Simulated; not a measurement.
A structure of PtTe2 on PtTe2 on PtTe2 on PtTe2 (PtTe2 octahedral (1T); facing Te atop Te, which symmetry holds and which is mostly a maximum against sliding) off equilibrium:

```yaml
crystal:
  lattice:
    - [3.97348, 0.00000, 0.00000]
    - [-1.98674, 3.44113, 0.00000]
    - [0.00000, 0.00000, 38.42000]
  atoms:
    - { symbol: Te, position: [0.66667, 0.33333, 0.23425] }
    - { symbol: Pt, position: [0.00000, 0.00000, 0.27043] }
    - { symbol: Te, position: [0.33333, 0.66667, 0.30661] }
    - { symbol: Te, position: [0.33333, 0.66667, 0.38730] }
    - { symbol: Pt, position: [0.00000, 0.00000, 0.42348] }
    - { symbol: Te, position: [0.66667, 0.33333, 0.45966] }
    - { symbol: Te, position: [0.66667, 0.33333, 0.54034] }
    - { symbol: Pt, position: [0.00000, 0.00000, 0.57652] }
    - { symbol: Te, position: [0.33333, 0.66667, 0.61270] }
    - { symbol: Te, position: [0.33333, 0.66667, 0.69339] }
    - { symbol: Pt, position: [0.00000, 0.00000, 0.72957] }
    - { symbol: Te, position: [0.66667, 0.33333, 0.76575] }
```

Calculation: PBE+D3(BJ) (plane waves to 420 eV, PAW). No spin–orbit coupling. Its k-point mesh 12×12×1, Fermi–Dirac width 0.05 eV. A dipole correction is on.

### Question
What forces act on the atoms (eV/Å, in the order given)?

### Answer
| atom | Fx | Fy | Fz |
|---|---|---|---|
| Te1 | 0.000 | 0.000 | -0.294 |
| Pt2 | 0.000 | 0.000 | 0.129 |
| Te3 | 0.000 | 0.000 | -0.377 |
| Te4 | 0.000 | 0.000 | 0.257 |
| Pt5 | 0.000 | 0.000 | -0.035 |
| Te6 | 0.000 | 0.000 | -0.249 |
| Te7 | 0.000 | 0.000 | 0.249 |
| Pt8 | 0.000 | 0.000 | 0.035 |
| Te9 | 0.000 | 0.000 | -0.257 |
| Te10 | 0.000 | 0.000 | 0.377 |
| Pt11 | 0.000 | 0.000 | -0.129 |
| Te12 | 0.000 | 0.000 | 0.294 |
